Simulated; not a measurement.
**(Si,Ge,Sn) alloys, diamond start, 16-atom cells**

Cells and atoms relaxed. Order is of the mixed sites (0 random, negative unlike neighbours favoured); cells of high symmetry are ordered arrangements. Sheared cells and those that changed their type are left out. Enthalpies are against end members in the diamond type.

Level of theory: PBE (plane waves to 420 eV, PAW). Scalar-relativistic, without spin–orbit coupling.

| site fractions | space group | order in the first shell | volume (Å³/atom) | mixing enthalpy (meV a site of the first mixed sublattice) | PBE gap (eV) |
|---|---|---|---|---|---|
| (1) Si 0.312, Ge 0.188, Sn 0.500 | P1 | -0.01 | (withheld) | (withheld) | 0.00 |
| (2) Si 0.375, Ge 0.250, Sn 0.375 | P1 | 0.00 | 26.83 | 116 | 0.05 |
| (3) Si 0.375, Ge 0.250, Sn 0.375 | P-1 | +0.33 | 26.96 | 177 | 0.00 |
| (4) Si 0.375, Ge 0.250, Sn 0.375 | Amm2 | -0.52 | 26.88 | 128 | 0.06 |
| (5) Si 0.375, Ge 0.250, Sn 0.375 | P1 | +0.19 | 26.93 | 179 | 0.00 |
| (6) Si 0.438, Ge 0.125, Sn 0.438 | P1 | +0.01 | 27.36 | 161 | 0.00 |
| (7) Si 0.500, Ge 0.125, Sn 0.375 | P1 | 0.00 | 26.35 | 167 | 0.00 |
| (8) Si 0.500, Ge 0.250, Sn 0.250 | P1 | 0.00 | 24.85 | (withheld) | (withheld) |

What belongs in the gaps?


- (8) Si 0.500, Ge 0.250, Sn 0.250, PBE gap (eV): 0.11
- (8) Si 0.500, Ge 0.250, Sn 0.250, mixing enthalpy (meV a site of the first mixed sublattice): 105
- (1) Si 0.312, Ge 0.188, Sn 0.500, volume (Å³/atom): 28.77
- (1) Si 0.312, Ge 0.188, Sn 0.500, mixing enthalpy (meV a site of the first mixed sublattice): 147
